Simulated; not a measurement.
Zinc blende CdS (bulk CdS is normally wurtzite) held on (001) zinc blende ZnSe takes an in-plane strain of -3.25 % and relaxes by +4.47 % along the normal; a/√2 of the free crystal is 4.190 Å.

Level of theory: PBE (plane waves to 420 eV, PAW). No spin–orbit coupling. Its k-point mesh 8×8×5, Fermi–Dirac width 0.01 eV.

**Question.** Find the Poisson ratio that this response implies and the critical thickness by Matthews and Blakeslee for 60° dislocations in a single layer, h = b (1 − ν/4) [ln(h/b) + 1] / [4π f (1 + ν)].

**Answer.** ε⊥/ε∥ = −2ν/(1 − ν) gives ν = 0.41 (an average over this finite strain, with about 0.1 % of mesh error in the strains). With b = a/√2 = 4.19 Å and f = 0.0325, iteration ends at h ≈ 15 Å. The formula is an equilibrium bound; grown layers often stay strained beyond it.
